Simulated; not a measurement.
**Si on the Ga site (broken-bond start) (wurtzite GaN host)**

Method: PBE, PAW (plane waves to 420 eV). A 3×2×2 supercell of 96 sites was used; the energies come from a 2×2×2 shifted sampling of its zone. Sites at the start: the Ga site; started 0.95 Å off site, one bond broken, along c. Finite-size correction: monopole term and site-potential alignment. Dielectric constants: PBE linear response of the host. Host gap at this level: 1.71 eV. These values are not converged in cell size to better than tenths of an eV. The semilocal functional narrows the gap, so deep levels can fall outside it. Spin–orbit coupling is left out. Each state is the lowest found from its start.

Formation energies E_f are given with the Fermi level at the valence-band maximum. Chemical conditions: Ga-rich (Δμ(Ga) = 0.00 eV, Δμ(Si) = -1.30 eV, bounded by beta Si3N4; only phases computed here count, gases as isolated molecules at 0 K); N-rich (Δμ(Ga) = -0.88 eV, Δμ(Si) = -2.47 eV, bounded by beta Si3N4; only phases computed here count, gases as isolated molecules at 0 K). Reference phases: Ga: alpha gallium, Si: silicon.

```tsv
charge	moment (μB)	largest move off a lattice site (Å)	image correction with alignment (eV)	E_f, Ga-rich (eV)	E_f, N-rich (eV)
+1	not spin-polarised	0.17	0.13	-1.28	-0.98
0*	quenched	0.18	–	–	–
−1*	not spin-polarised	0.18	–	–	–
```

* At this level the carrier isn't localised at the defect: at charge 0 electrons occupy the conduction band; at charge −1 electrons occupy the conduction band. Such a state is shallow or no state of the defect, and this cell gives it no level.

Starting moments that weren't kept: charge 0 began with 1 μB and ended with 0.0.

No other site or start that was run ended lower by more than 0.1 eV.

Flagged in the runs: a doubtful potential alignment, a host whose relaxation on this sampling wasn't shown to rest.
